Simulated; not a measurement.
The parent structure is MoP (space group P-6m2, No. 187).

```
CELL_PARAMETERS angstrom
      3.20627     0.00000     0.00000
     -1.60314     2.77671     0.00000
      0.00000     0.00000     3.17380
ATOMIC_POSITIONS crystal
  Mo 0.00000 0.00000 0.00000
  P  0.66667 0.33333 0.50000
```

The other end (x = 1) is ZrP (space group P-6m2, No. 187; a hypothetical phase, not in the database extracts checked): 18.39 Å³/atom, gap zero; this end may not be an ambient phase.

All numbers come from DFT with PBEsol, PAW potentials and a 420 eV plane-wave cutoff, spin-orbit coupling left out.

The change: a fraction x = 0.667 of the Mo sites is given to Zr, ordered in a cell of 6 atoms (starting symmetry R32) and fully relaxed.

Tabulated Pauling electronegativity and covalent radius: Mo 2.16, 1.54 Å; Zr 1.33, 1.75 Å.

Starting cell:

```yaml
crystal:
  lattice:
    - [-1.70405, -2.95150, 3.37358]
    - [3.40810, 0.00000, 3.37358]
    - [-1.70405, 2.95150, 3.37358]
  atoms:
    - { symbol: Mo, position: [0.00000, 0.00000, 0.00000] }
    - { symbol: Zr, position: [0.66667, 0.66667, 0.66667] }
    - { symbol: Zr, position: [0.33333, 0.33333, 0.33333] }
    - { symbol: P, position: [0.83333, 0.50000, 0.16667] }
    - { symbol: P, position: [0.50000, 0.16667, 0.83333] }
    - { symbol: P, position: [0.16667, 0.83333, 0.50000] }
```

Q: What happens to the mixing energy, deviation of the volume from the linear and mean first-shell distances?

A: The mixing energy comes out as +0.01 eV/atom (to 0.01 eV only: unlike meshes or grids) (against an end that may be hypothetical); the deviation of the volume from the linear (Vegard-type) interpolation amounts to -1.5 %; the mean first-shell distances comes out as Mo–P 2.548 Å (end compound 2.438 Å), Zr–P 2.594 Å (end compound 2.655 Å).

These are small ordered cells, not random alloys; other orderings at the same x differ. No phonon test of stability was made. All final runs are without spin polarisation. An odd electron count without spin: Zr2MoP3, MoP and ZrP. ZrP has a high density of states at the Fermi level and may be magnetic at this level.
